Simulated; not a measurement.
**BaAg2GeS4, response to strain**

The reference is BaAg₂GeS₄ (space group I-42m, No. 121; a = 6.846 Å, c = 8.279 Å). Axes: x, y, z lie along a, b, c of the conventional cell.

Strains are applied to the cell and any free atomic positions relax.

The values are results of PBE (plane waves to 420 eV, PAW, no spin-orbit coupling), not measurements.

Notes on the quantities. pressure: mean of the normal stresses, compression positive.

```csv
variant,pressure,volume per atom,electron mass
base,0.00 GPa,24.25 Å³,"0.27 mₑ along c, 0.18 mₑ across (at Γ)"
tensor shear ε_xz = +1.60 %,0.00 GPa,24.25 Å³,"0.27 mₑ along z, 0.18 mₑ across (at Γ)"
tensor shear ε_xz = +2.00 %,0.17 GPa,24.24 Å³,"0.18 mₑ along x, 0.25 mₑ along y, 0.36 mₑ along z (at Γ)"
tensor shear ε_xz = +0.80 %,0.00 GPa,24.25 Å³,"0.27 mₑ along z, 0.18 mₑ across (at Γ)"
tensor shear ε_xz = +0.40 %,0.00 GPa,24.25 Å³,"0.27 mₑ along z, 0.18 mₑ across (at Γ)"
tensor shear ε_xz = +1.20 %,0.00 GPa,24.25 Å³,"0.27 mₑ along z, 0.18 mₑ across (at Γ)"
```

The levels and masses belong to the bands next to the band gap. Effective masses come from finite differences of ±0.01 Å⁻¹. Stability against distortions was not tested. Under tensor shear ε_xz = +2.00 % atoms moved by over 0.3 Å (layers or molecules slid or turned), so the response is not a plain elastic one.

The program is a code for electronic structure.
